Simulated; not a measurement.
Starting structure for the (10-11) surface of hcp Zr in its 1x1 cell, outermost plane spacing 0.41 Å in the ideal cut.

```xyz
10
Lattice="3.2325 0.0000 0.0000 -1.6162 5.8793 0.0000 0.0000 0.0000 26.5000" Properties=species:S:1:pos:R:3 pbc="T T T"
Zr     1.6162     3.8541     8.1214
Zr     1.6162     0.6923     8.5317
Zr     0.0000     2.5211    10.5831
Zr     1.6162     5.2386    10.9934
Zr     1.6162     1.1882    13.0449
Zr     0.0000     3.9057    13.4551
Zr     1.6162     5.7346    15.5066
Zr     1.6162     2.5727    15.9169
Zr     0.0000     4.4016    17.9683
Zr     0.0000     1.2398    18.3786
```

All values below come from PBE (plane waves to 420 eV, PAW).

Set-up: 10 atoms, 10.3 Å thick at the start (thin: gaps and levels are the slab's own); mesh 12x7x1; 0.1 eV smearing; dipole correction on; all atoms relaxed; held to the part of the start's symmetry that mesh and held atoms allow; no spin, no spin-orbit, no U.

Task: Which atoms move most when this structure relaxes, how far, and what energy is gained?

Result: the energy falls by 0.15 eV. Moves over a fifth of the largest (Å, atoms counted from 1):

```csv
atom,Δx,Δy,Δz
Zr2,0.00,-0.13,0.10
Zr9,0.00,0.13,-0.10
Zr1,0.00,-0.09,0.12
Zr10,0.00,0.09,-0.12
Zr3,0.00,0.01,-0.05
Zr8,0.00,-0.01,0.05
```

Path of the relaxation:

| step | E − E_final (eV) | largest force component (eV/Å) |
|---|---|---|
| 1 | 0.153 | 0.478 |
| 2 | 0.035 | 0.322 |
| 3 | 0.001 | 0.040 |
| 4 | 0.000 | 0.023 |
| 5 | 0.000 | 0.008 |
